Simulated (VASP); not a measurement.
**CsI: transverse stress against strain**

CsI (CsCl type, Pm-3m, 50.884 Å³/atom and stress up to 0.01 GPa in the relaxed cell, cube axes along x, y and z) under an equal strain ε along x and y, with z held. PBE in VASP (plane waves, PAW), 480 eV, 8×8×8 Γ-centred mesh, Gaussian smearing 0.05 eV; ions are relaxed, or left where forces stay under 0.02 eV/Å, within the symmetry of each cell. Against the start cell, which lies near the measured one, the relaxed cell differs by 6.6 % in volume; the values below rest on it. Stress is positive for a compressed cell.

Here s stands for strain and y for stress zz.

| strain (%) | stress zz (GPa) |
|---|---|
| -3.00 | ? |
| -1.50 | 0.16 |
| -1.00 | 0.10 |
| -0.50 | 0.05 |
| 0.00 | 0.01 |
| 0.50 | -0.03 |
| 1.00 | -0.07 |
| 1.50 | -0.10 |

Problem. Using a straight line, estimate the missing y at s = -3.00 from the other rows, showing the fit.

Solution. Means: s 0, y 0.017. About the means, the sum of products is -0.60000 and the sum of squares of s is 7.0000; the slope is their ratio. Least squares gives y = 0.017 - 0.0857·s. Residuals (row less fit): 0.014, -0.003, -0.010, -0.007, -0.004, -0.001, 0.012; standard error 0.010 (degrees of freedom: 5). The slope gives the elastic constant 2C12 = 8.6 ± 0.4 GPa (± standard error of the fit, which holds the terms cut off). At the withheld row, y = 0.017 - 0.0857 × (-3.0) = 0.274 GPa. The calculation gives 0.35 GPa, 0.076 GPa above the prediction (16.9 % of the range of y in the table). The row lies outside the fitted rows, so this is an extrapolation. From the scatter of the fitted rows alone, a prediction at this place has a standard error of 0.016 GPa, so the miss is 4.8 times that.

A polynomial of degree 2 through the 12 other runs of the series gives 0.35 there, so most of the miss is curvature that the fit leaves out. Spin-orbit coupling is left out, which can shift these values for the heavy elements here. Rows are the converged runs of the series near zero and its far end, less any whose ions stayed unrelaxed beside relaxed ones; series whose fitted rows scatter by over a few per cent of the range, as at a crossing or softening among them, aren't shown in this form. Most that stay on the fit to the last digits aren't either.
